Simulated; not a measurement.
```yaml
crystal:
  lattice:
    - [0.00000, 2.75040, 2.75040]
    - [2.75040, 0.00000, 2.75040]
    - [2.75040, 2.75040, 0.00000]
  atoms:
    - { symbol: Mg, position: [0.00000, 0.00000, 0.00000] }
    - { symbol: Se, position: [0.50000, 0.50000, 0.50000] }
```

No spin polarisation.

Method: r2SCAN/PAW, no spin-orbit coupling. Settings: 10×10×10 k-points, 0.05 eV Fermi–Dirac smearing.

### Question
Predict the band gap and gap character.

### Answer
```json
{
 "band_gap": "2.45 eV",
 "gap_character": "indirect, Γ → X"
}
```

Load acts through the strain it causes; cell and atoms are relaxed under it. No phonon test of stability was made. The cell was made from MgSe in the rock salt structure (space group Fm-3m, No. 225) by this change: pressure −1 GPa.
